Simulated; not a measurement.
Adsorption energy and surface dipole of Cl on the 1x1 (001) surface of C54 TiSi2 (cut with top plane 2 Si + Ti), one in a 1x1 cell, started at the site 'hollow Si-Si-Ti #2', worked from the runs' numbers; total energies count from the potentials' own zero.

Host crystal: C54 TiSi2, a metal or without a clear band gap (PBE).

These are PBE (plane waves to 420 eV, PAW) values and carry that method's errors.

Model: 13-atom slab, 6.4 Å thick at the start under the adsorbate (thin: gaps and levels are the slab's own), 8x8x1 mesh, Fermi-Dirac 0.1 eV, dipole correction, 6 atoms held, the rest relaxed; no symmetry held; no spin, no spin-orbit, no U, no dispersion correction. At the end it is bonded to Ti. In PBE it is, or lies within 0.03 eV of, the lowest of the starts that converged.

```tsv
quantity	value
slab with the adsorbate	-16169.078 eV
clean slab, same cell and mesh	-15087.087 eV
reference, ½ Cl2(g)	-1079.444 eV
area of the cell	19.88 Å²
change of the step from the bottom to the top vacuum level	2.079 eV
```

Question: What is the adsorption energy against this reference?

Answer: E(slab + adsorbate) − E(slab) − E(reference) = -2.55 eV, so in this state the adsorbate is more stable than in the reference, at a coverage of 5.03 a nm².

Question: What dipole does adsorption add to the slab along the outward normal (Helmholtz relation, ε₀ = 0.005526 e/(V·Å))?

Answer: p = −ε₀·A·ΔV = -0.228 e·Å = -1.10 D; its negative end points to the vacuum, which raises the vacuum level.
